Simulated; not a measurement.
## MgO, response to strain

The reference is MgO in the rock salt structure (space group Fm-3m, No. 225; a = 4.208 Å). Axes: x, y, z lie along the cube axes.

Strains are applied to the cell and any free atomic positions relax; under biaxial strain the out-of-plane vector relaxes too.

Computed with r2SCAN, scalar-relativistic without spin-orbit coupling, earlier PAW set.

Notes on the quantities. electron mass: principal values; pressure: mean of the normal stresses, compression positive.

| variant | electron mass | pressure | volume per atom |
|---|---|---|---|
| base | 0.36 mₑ (at Γ) | 0.00 GPa | 9.31 Å³ |
| biaxial strain −3.04 %, plane normal [111], relaxed out of plane | 0.36, 0.39, 0.39 mₑ (at Γ) | 9.57 GPa | 8.84 Å³ |
| biaxial strain −0.14 %, plane normal [111], relaxed out of plane | 0.37 mₑ (at Γ) | 0.39 GPa | 9.29 Å³ |
| isotropic strain −0.63 % | 0.37 mₑ (at Γ) | 3.28 GPa | 9.14 Å³ |
| uniaxial strain ε_xx = −5.34 % | ? | ? | 8.81 Å³ |
| uniaxial strain ε_xx = +4.97 % | 0.33, 0.37, 0.37 mₑ (at Γ) | -6.64 GPa | 9.77 Å³ |
| uniaxial strain ε_yy = −0.16 % | 0.37 mₑ (at Γ) | 0.27 GPa | 9.30 Å³ |
| uniaxial strain ε_zz = +2.37 % | 0.35, 0.36, 0.36 mₑ (at Γ) | -3.54 GPa | 9.53 Å³ |
| uniaxial strain ε_zz = +2.59 % | 0.34, 0.36, 0.36 mₑ (at Γ) | -3.83 GPa | 9.55 Å³ |
| tensor shear ε_xz = −0.69 % | 0.36 mₑ (at Γ) | 0.01 GPa | 9.31 Å³ |

Problem. Some entries are withheld; estimate them.

Solution. 
- uniaxial strain ε_xx = −5.34 %, electron mass: 0.36, 0.36, 0.42 mₑ (at Γ)
- uniaxial strain ε_xx = −5.34 %, pressure: 11.44 GPa

The levels and masses belong to the bands next to the band gap. Masses are band curvatures over ±0.01 Å⁻¹ around the edge. One number stands for values within 4 % of each other. No phonon test of stability was made.
